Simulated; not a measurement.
Structures of equal composition on the (0001) surface of wurtzite AlN (Al plane on top): 2x2 In adatom at H3; 2x2 In adatom at T4. The slabs share one bottom face, and each structure is named by its start. These are constructed structures in small cells; real faces may alloy, dewet or reconstruct in larger ones, and not all known structures of the face are among them. Slabs of about 13 Å with all that they carry, Fermi-Dirac smearing of 0.025 eV. Bottom of the slabs: H caps on three of four sites. Gaps by band count are those of the whole thin polar slab, with both faces and any field across it, not of the top face alone. Relaxed from the named starts with such symmetry as they have, on meshes of like density; energies extrapolated to zero smearing; no spin-orbit coupling, no U. Spin-polarised runs, if any, are marked in brackets, and their order is one that fits the cell; the others ran without spin. Where a second, spin-polarised start was run, the lower counts.

Host crystal: wurtzite AlN, with a band gap (PBE, scalar-relativistic without spin-orbit coupling).

Computed with r2SCAN, at the PBE geometry (plane waves to 500 eV, PAW).

Task: Put the candidates in order of energy per 1x1 cell, lowest first, for r2SCAN, at the PBE geometry.

Result: 2x2 In adatom at T4 (0.000 eV, a narrow gap of 0.38 eV by band count), 2x2 In adatom at H3 (0.153 eV, a narrow gap of 0.12 eV by band count)
